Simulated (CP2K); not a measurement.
Input and output of a self-consistent single point for the (100) slab of Pt (cut from a parent of space group no. 225; 6 atoms in the cell) (CP2K).

Method of the run: CP2K 2026.2 with PBE, GPW, DZVP-MOLOPT-SR-GTH basis, GTH-PBE potentials (GTH_POTENTIALS).

The change in words: lattice scaled in the plane by 0.98. Reference geometry:
```yaml
crystal:
  lattice:
    - [2.81667, 0.00000, 0.00000]
    - [-2.81667, 2.81667, 0.00000]
    - [0.00000, 0.00000, 25.85790]
  atoms:
    - { symbol: Pt, position: [0.00000, 0.00000, 0.38563] }
    - { symbol: Pt, position: [0.00000, 0.50000, 0.30938] }
    - { symbol: Pt, position: [0.00000, 0.00000, 0.53812] }
    - { symbol: Pt, position: [0.00000, 0.50000, 0.46187] }
    - { symbol: Pt, position: [0.00000, 0.00000, 0.69062] }
    - { symbol: Pt, position: [0.00000, 0.50000, 0.61437] }
```

Reference input (self-consistent single point, DFT PBE, GPW, DZVP-MOLOPT-SR-GTH basis, GTH-PBE potentials (GTH_POTENTIALS)): CUTOFF = 500 Ry; REL_CUTOFF = 50 Ry; SMEAR/METHOD = FERMI_DIRAC; ELECTRONIC_TEMPERATURE = 1160.45 K; KPOINTS/SCHEME = MONKHORST-PACK 9 9 1; XC_FUNCTIONAL = PBE; Pt/BASIS_SET = DZVP-MOLOPT-SR-GTH-q18; Pt/POTENTIAL = GTH-PBE-q18; METHOD = GPW; EPS_DEFAULT = 1e-11; NGRIDS = 5; SCF_GUESS = ATOMIC. This run's input differs from it in these lines:

```diff
@@ -63,4 +63,4 @@
     &CELL
-      A 2.81666800 0.00000000 0.00000000
-      B -2.81666800 2.81666800 0.00000000
+      A 2.76033500 0.00000000 0.00000000
+      B -2.76033500 2.76033500 0.00000000
       C 0.00000000 0.00000000 25.85790000
```

Output (repeated stretches shortened):

```
 SCF WAVEFUNCTION OPTIMIZATION

  Step     Update method      Time    Convergence         Total energy    Change
     1 NoMix/Diag. 0.30E+00      -     0.27868114      -722.6822988374 -7.23E+02
     2 Broy./Diag. 0.30E+00      -     0.24218455      -728.1399805648 -5.46E+00
     3 Broy./Diag. 0.30E+00      -     0.19391262      -725.3479999415  2.79E+00
     4 Broy./Diag. 0.30E+00      -     0.05771169      -723.7353502006  1.61E+00
     5 Broy./Diag. 0.30E+00      -     0.02603102      -721.2849134689  2.45E+00
     6 Broy./Diag. 0.30E+00      -     0.03591112      -721.0662604655  2.19E-01
   [... 19 lines left out ...]
    26 Broy./Diag. 0.30E+00      -     0.00000186      -721.0815834527  4.21E-05
    27 Broy./Diag. 0.30E+00      -     0.00000116      -721.0816075321 -2.41E-05
    28 Broy./Diag. 0.30E+00      -     0.00000101      -721.0816126400 -5.11E-06
    29 Broy./Diag. 0.30E+00      -     0.00000048      -721.0815994763  1.32E-05
  *** SCF run converged in    29 steps ***

  Overlap energy of the core charge distribution:               0.00000000027185
  Self energy of the core charge distribution:              -1096.78455041683856
  Core Hamiltonian energy:                                    243.82733189712516
  Hartree energy:                                             202.16998561210525
  Exchange-correlation energy:                                -70.28188678936164
  Electronic entropic energy:                                  -0.01247978264403
  Fermi energy:                                                 0.15837768896658

  Total energy:                                              -721.08159947628042
  Total energy (extrapolated to T->0):                       -721.07535958495839

   [... lines left out ...]

 STRESS| Analytical stress tensor [bar]
 STRESS|                        x                   y                   z
 STRESS|      x        1.51123932962E+04   1.68096190468E+00   4.74989764616E-08
 STRESS|      y        1.68096190468E+00   1.51161145724E+04  -8.85291362728E-08
 STRESS|      z        4.74989764616E-08  -8.85291362728E-08   3.03504792512E+04
 STRESS| 1/3 Trace                                             2.01929957066E+04
```

The run converged in 29 iterations. Against the reference run the free energy drops by 9.1 meV/atom and the largest force goes from 0.249 to 0.281 eV/Å.

The starting cell comes from a database of computed structures (which also holds hypothetical and non-ambient phases and stackings), without a prior relaxation at this level. The slab is cut from that crystal, and its faces are unrelaxed. Its lattice was rescaled in the plane by a random factor within 2.5 % of one. For this run, on top of that: lattice scaled in the plane by 0.98. Spin polarisation is off. Values carry the incompleteness of an atom-centred basis.

Cost on one core of a shared machine: roughly 5 min.
